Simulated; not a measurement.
**A computed series for Ru: response to strain**

Consider Ru in the hcp (Mg type) structure (space group P6_3/mmc, No. 194; a = 2.7219 Å, c = 4.2940 Å; relaxed with 0.1 eV smearing).

Strains are applied to the cell and any free atomic positions relax.

Level of theory: PBE, PAW, 420 eV (no SOC).

Candidates:
(a) isotropic strain +1.00 %
(b) isotropic strain −2.00 %
(c) isotropic strain −3.00 %

Notes on the quantities. energy relative to the base: free energy F.

**Question.** Order them by energy relative to the base, highest first.

**Answer.** (c) isotropic strain −3.00 % (+122 meV/atom), (b) isotropic strain −2.00 % (+52 meV/atom), (a) isotropic strain +1.00 % (+12 meV/atom)

Whether these cells are dynamically stable was not tested. All final runs are without spin polarisation.
